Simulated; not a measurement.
Take CsPbBr$_{3}$ in the cubic perovskite structure (space group Pm-3m, No. 221; a = 6.003 Å) as the base. Axes: x, y, z lie along the cube axes.

Structures relaxed with PBE, PAW, 420 eV (no spin-orbit coupling), earlier PAW set.

Base:

Simulated powder pattern, Cu Kα, λ = 1.54184 Å (kinematic, ideal powder, no thermal factors, no anomalous dispersion; the 10 strongest lines at most, above 2 %, up to 2θ = 90°):

```json
[
 {"2θ (°)": "14.76", "I/Imax (%)": "37", "hkl": "(100)"},
 {"2θ (°)": "20.93", "I/Imax (%)": "87", "hkl": "(110)"},
 {"2θ (°)": "29.77", "I/Imax (%)": "100", "hkl": "(200)"},
 {"2θ (°)": "33.38", "I/Imax (%)": "22", "hkl": "(210)"},
 {"2θ (°)": "36.67", "I/Imax (%)": "43", "hkl": "(211)"},
 {"2θ (°)": "42.60", "I/Imax (%)": "75", "hkl": "(220)"},
 {"2θ (°)": "52.83", "I/Imax (%)": "27", "hkl": "(222)"},
 {"2θ (°)": "57.44", "I/Imax (%)": "24", "hkl": "(321)"},
 {"2θ (°)": "70.11", "I/Imax (%)": "34", "hkl": "(420)"},
 {"2θ (°)": "77.98", "I/Imax (%)": "26", "hkl": "(422)"}
]
```

Perturbation: uniaxial stress, 1 GPa tension along x, with the cell and atoms free to relax against it.

Problem. Where do the lines fall after the change?

Solution. 
Simulated powder pattern, Cu Kα, λ = 1.54184 Å (kinematic, ideal powder, no thermal factors, no anomalous dispersion; the 10 strongest lines at most, above 2 %, up to 2θ = 90°):

```
2θ (°)  I/Imax (%)    hkl
------  ----------  -----
14.81           37  (010)
20.67           91  (110)
21.01           44  (011)
25.53           28  (111)
28.91           54  (200)
29.88          100  (020)
36.61           44  (121)
42.06           78  (220)
42.76           37  (022)
52.44           41  (222)
```

The indices refer to the base's conventional cell; one index is shown for lines that coincide. The space group is now P4/mmm (No. 123).

Load acts through the strain it causes; cell and atoms are relaxed under it. Beyond what the load breaks, stability against distortions was not tested. Many cubic perovskites are stable only at high temperature; tilts and polar distortions were not tested. This is not the structure that CsPbBr3 has at room temperature and ambient pressure.
